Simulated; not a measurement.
Consider the following.

```xyz
1
Lattice="0.0080 2.7633 2.7633 2.7633 0.0080 2.7633 2.7713 2.7713 0.0000" Properties=species:S:1:pos:R:3 pbc="T T T"
Ca     0.0000     0.0000     0.0000
```

No spin polarisation.

Level of theory: PBE, without spin-orbit coupling. Settings: 21×21×21 k-points, 0.1 eV Fermi–Dirac smearing.

### Question
What is the computed stress (xx, yy, zz, yz, xz, xy; compression positive)?

### Answer
(0.0, 0.0, 0.0, 0.0, 0.0, -0.1) GPa.

### Question
What is the computed band gap?

### Answer
Zero.

The cells carry an imposed strain or load. Stability against distortions was not tested. The cell was made from Ca in the fcc (Cu type) structure (space group Fm-3m, No. 225) by this change: tensor shear ε_xy = +0.29 %.
